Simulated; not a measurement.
We look at the formation energy of GaP (wurtzite, P6₃mc) from the elements. Reaction: P (black phosphorus) + Ga (Cmce) → GaP (wurtzite). A negative value means that the right-hand side lies lower. The value is per atom of the solid.

GaP (wurtzite, P6₃mc), 4 atoms in the cell; this is a cell whose start was taken from, or built on, an entry of a structure database, and that this text hasn't matched to a measured one, k-point mesh 12×12×6 on the run's own vectors.
```
CELL_PARAMETERS angstrom
      3.83808     0.00000     0.00000
     -1.91904     3.32387     0.00000
      0.00000     0.00000     6.33073
ATOMIC_POSITIONS crystal
  Ga 0.66667 0.33333 0.50015
  Ga 0.33333 0.66667 0.00015
  P  0.66667 0.33333 0.87385
  P  0.33333 0.66667 0.37385
```

P (black phosphorus, Cmce), 4 atoms in the cell, k-point mesh 10×8×10 on the run's own vectors. Conventional cell: a = 3.3232 Å, b = 10.1915 Å, c = 4.1583 Å, α = β = γ = 90.00°.

Ga (Cmce), 4 atoms in the cell, k-point mesh 16×16×14 on the run's own vectors. Conventional cell: a = 4.513 Å, b = 7.630 Å, c = 4.507 Å, α = 90.00°, β = 90.00°, γ = 90.00°.

Plane-wave PAW calculations with the program, its PAW set soft_1, cutoff 420 eV, 500 eV for r2SCAN. The structures are at rest with PBE+D3(BJ); other levels are single points on them. HSE06 runs on coarser k-point meshes, mended by the PBE difference between the two meshes. Some cells are metallic or hold partly filled levels, where a hybrid on a coarse mesh is less sure. Neutral cells; Fermi-Dirac smearing of at most 0.10 eV in the solids, energies taken to zero width. The lattices are those relaxed with PBE+D3(BJ), so at other levels the solids can be strained, which adds to the spread. A dispersion term (D3(BJ), or D4 for r2SCAN) was computed beside these levels and is taken off wherever the name lacks it. Space groups of crystals are read within 0.01 Å. No zero-point or thermal terms.

Problem. Estimate the value that PBE returns for this input.

Solution. -0.44 eV/atom, for P (black phosphorus) + Ga (Cmce) → GaP (wurtzite).

Problem. What do the other levels give, and how wide is the spread?

Solution. 
```csv
Level,value (eV/atom),less PBE
PBE+D3(BJ),-0.41,0.03
r2SCAN,-0.54,-0.10
HSE06,-0.53,-0.09
```

The levels shown span 0.13 eV/atom, from r2SCAN (-0.54) to PBE+D3(BJ) (-0.41).
